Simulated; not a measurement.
# One structure in several materials: (11-20) film, 6 layers, bare, biaxial strain +3.0 %

The numbers are results of PBE (plane waves to 420 eV, PAW), not measurements.

Model cells with vacuum, each cut from its own PBE crystal and relaxed in the symmetry of the start; in-plane lattice held, smallest surface cell. Spin was allowed only where a name says so.

Spin-orbit coupling is left out.

| material | gap (eV) |
|---|---|
| GaN (wurtzite) | … |
| SiC (wurtzite, 2H) | … |
| BN (wurtzite, the less common polytype) | 3.79 |
| AlN (wurtzite) | 2.67 |

**Question.** Complete the blanks.

**Answer.** 
- GaN (wurtzite), gap (eV): 1.36
- SiC (wurtzite, 2H), gap (eV): 1.48
